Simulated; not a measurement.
Related cells compared by their band gap.

Cell A: CaZrN2 (Pna2₁), 16 atoms in the cell; this is a structure built by hand that this text hasn't matched to a measured one, k-point mesh 6×6×6 on the run's own vectors.
```yaml
crystal:
  lattice:
    - [0.00000, 0.00000, 4.80925]
    - [6.54335, 0.00000, 0.00000]
    - [0.00000, 8.00363, 0.00000]
  atoms:
    - { symbol: Ca, position: [0.94415, 0.57784, 0.88060] }
    - { symbol: Ca, position: [0.44415, 0.42216, 0.11940] }
    - { symbol: Ca, position: [0.44415, 0.92216, 0.38060] }
    - { symbol: Ca, position: [0.94415, 0.07784, 0.61940] }
    - { symbol: Zr, position: [0.96063, 0.07104, 0.12726] }
    - { symbol: Zr, position: [0.46063, 0.92896, 0.87274] }
    - { symbol: Zr, position: [0.46063, 0.42896, 0.62726] }
    - { symbol: Zr, position: [0.96063, 0.57104, 0.37274] }
    - { symbol: N, position: [0.43430, 0.60615, 0.84770] }
    - { symbol: N, position: [0.93430, 0.39385, 0.15230] }
    - { symbol: N, position: [0.93430, 0.89385, 0.34770] }
    - { symbol: N, position: [0.43430, 0.10615, 0.65230] }
    - { symbol: N, position: [0.40693, 0.56365, 0.39329] }
    - { symbol: N, position: [0.90693, 0.43635, 0.60671] }
    - { symbol: N, position: [0.90693, 0.93635, 0.89329] }
    - { symbol: N, position: [0.40693, 0.06365, 0.10671] }
```

Cell B: CaZrN2 (R-3m), 4 atoms in the cell; this is a cell whose start was taken from, or built on, an entry of a structure database, and that this text hasn't matched to a measured one, k-point mesh 12×12×12 on the run's own vectors.
```yaml
crystal:
  lattice:
    - [-1.65500, 2.86654, 0.00000]
    - [-3.31000, 0.00000, 0.00000]
    - [-1.65500, 0.95551, 5.59656]
  atoms:
    - { symbol: Ca, position: [0.00000, 0.00000, 0.00000] }
    - { symbol: Zr, position: [0.50000, 0.50000, 0.50000] }
    - { symbol: N, position: [0.76172, 0.76172, 0.71485] }
    - { symbol: N, position: [0.23828, 0.23828, 0.28515] }
```

Computed with an electronic-structure code (plane waves, PAW), the program's default PAW set, cutoff 500 eV. The structures are at rest with r2SCAN. Neutral cells; Fermi-Dirac smearing of at most 0.05 eV in the solids, energies taken to zero width. Cells are local rest points, mostly with their start's symmetry. The runs are scalar-relativistic, without spin-orbit coupling. A dispersion term ran beside these levels; it doesn't touch the electrons. Gaps are highest filled to lowest empty Kohn-Sham level on the run's k-point mesh, states of defects and surfaces included; edges off the mesh make the true gap smaller, and under 0.08 eV counts as none; a gap is called direct where the least direct separation is within 0.02 eV of it.

Question: What does r2SCAN give for the band gap of each cell (eV)?

Answer: 
```json
[
 {"system": "A", "r2SCAN": "2.25 (direct)"},
 {"system": "B", "r2SCAN": "0.83 (indirect)"}
]
```

With r2SCAN the value of A exceeds that of B by 1.42 eV.

The program is a quantum-chemistry and plane-wave code.
